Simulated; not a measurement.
The starting structures come from a database of crystals and need not be the phases stable at ambient conditions.

 Where the default PAW files enter, the runs use the earlier of the program's two default sets.

By LDA and PBEsol, the system below comes out a metal.

```
CELL_PARAMETERS angstrom
      3.12240     0.00000     0.00000
      0.00000     4.34752     0.00000
      0.03892     0.00000     4.40585
ATOMIC_POSITIONS crystal
  Sb 0.01139 0.25000 0.75883
  Sb 0.98861 0.75000 0.24117
```

Space group of this cell: P2_1/m. The cell is taken as given; by PBEsol its mean pressure is -2.2 GPa.

G/A is the ballistic conductance per area of the perfect crystal, without scattering, from channels counted on a 30 × 22 k-mesh across the current; changes of 0.01 may be noise of this mesh. The current runs along the normal of the first two printed vectors. All runs by the program, plane waves and PAW, without spin-orbit coupling; the base is PBEsol.

```json
[
 {"run": "base", "mean pressure (GPa)": "-2.2", "G/A, both spins (10¹⁵ S/m²)": "1.00"},
 {"run": "all lengths scaled by 0.98", "mean pressure (GPa)": "1.4", "G/A, both spins (10¹⁵ S/m²)": "1.03"},
 {"run": "all lengths scaled by 1.02", "mean pressure (GPa)": "-4.9", "G/A, both spins (10¹⁵ S/m²)": "?"},
 {"run": "lda in place of pbesol", "mean pressure (GPa)": "-3.3", "G/A, both spins (10¹⁵ S/m²)": "?"},
 {"run": "lengths across the current scaled by 0.98, ions clamped", "mean pressure (GPa)": "0.1", "G/A, both spins (10¹⁵ S/m²)": "1.03"},
 {"run": "lengths across the current scaled by 1.02, ions clamped", "mean pressure (GPa)": "-4.0", "G/A, both spins (10¹⁵ S/m²)": "0.96"},
 {"run": "lengths along the current scaled by 0.97, ions clamped", "mean pressure (GPa)": "-0.5", "G/A, both spins (10¹⁵ S/m²)": "?"},
 {"run": "lengths along the current scaled by 1.03, ions clamped", "mean pressure (GPa)": "-3.7", "G/A, both spins (10¹⁵ S/m²)": "1.00"}
]
```

Problem. Fill in the missing entries.

Solution. 
- all lengths scaled by 1.02, G/A, both spins (10¹⁵ S/m²): 0.97
- lda in place of pbesol, G/A, both spins (10¹⁵ S/m²): 1.01
- lengths along the current scaled by 0.97, ions clamped, G/A, both spins (10¹⁵ S/m²): 0.98
